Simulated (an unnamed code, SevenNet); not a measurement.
For LaOF (R-3m, No. 166, 6 atoms in the primitive cell; a and c are those of the hexagonal cell, three times as large; start mp-8111), the machine-learned potential SevenNet-l3i5 (trained on PBE and PBE+U data) gives:

| Quantity | Value |
|---|---|
| lattice constant a | 4.062 Å |
| lattice parameter c | 20.354 Å |

What does PBEsol (plane waves, PAW; the unnamed code) give for the same quantities?


- lattice constant a: 4.013 Å (falls by 1.2 %)
- lattice parameter c: 20.067 Å (drops by 1.4 %)

Changes are worked out from the printed values.

Unless a cell is named, each level is at its own relaxed cell (SevenNet-l3i5 16.15, PBEsol 15.55 Å³/atom).

Caveats: the relaxation could not lower the start's symmetry, so the cell can be a saddle point above a distorted one (SevenNet-l3i5, PBEsol). The unnamed code's density-functional and Hartree–Fock values are scalar-relativistic unless marked +SOC, with PAW data made under PBE.

A start named mp-… is a Materials Project structure, which need not be a measured phase.
